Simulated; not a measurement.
**What F on a Na site (antisite) does to NaF**

Base system: a 16-atom supercell of NaF in the rock salt structure (space group Fm-3m, No. 225; a = 4.595 Å) at its relaxed geometry.

The change: one Na atom is replaced by F, atoms relaxed at fixed cell, starting from a slightly rattled geometry.

Method: r2SCAN (PAW, scalar-relativistic without spin-orbit coupling). k-mesh 5×5×5 (Γ-centred); smearing 0.01 eV (Fermi–Dirac).

```tsv
quantity	base	changed	shift
pressure	0.0 GPa	1.3 GPa	+1.3 GPa
shift of the substituted atom off its lattice site	–	0.55 Å	–
```

The shift and pressure belong to a state with two unpaired electrons. A spin-paired state, in which the added F bonds differently to its F neighbours, was not ruled out and may lie lower. In so small a cell the defect repeats every few ångströms: this is an ordered compound, not a dilute defect. The defect cell is spin-polarised and ends with 2.0 μB.
